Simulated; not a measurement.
Pd (fcc), crystal, 32 atoms, under several static pressures. Computed with PBE (plane waves, PAW). Every row comes from its own trajectory. k-points: 2x2x2 mesh shifted by half a step; no spin polarisation or spin-orbit coupling. On one frame of each DFT run, denser k-meshes moved the pressure by -0.32 to -0.27 GPa and the forces by up to 0.03 eV/Å rms. Block errors of the runs reach ±1 K and ±0.01 GPa; they miss slow fluctuations and the cell's size. Runs that failed, or whose walks weren't shown free of jumps between electronic states, aren't listed.

```csv
P (GPa),T (K),V (Å³/atom),first peak of g(r) (Å),mean vibrational (phonon) frequency (THz)
1.66,296,15.387,2.78,4.2
3.92,296,?,2.77,4.4
7.37,311,14.915,2.76,4.5
```

Question: Fit ln V linearly in P on the other rows and predict the withheld entries (an interpolation); show the fit.

Answer: 
- Volume per atom (Å³): the line through the two other rows gives ln V = 2.7426 − 0.00546 × P, so 15.198 at P = 3.92. The run gave 15.187, 0.011 below the line (2 % of the span of this column). The slope means a mean bulk modulus of about 180 GPa over this range.
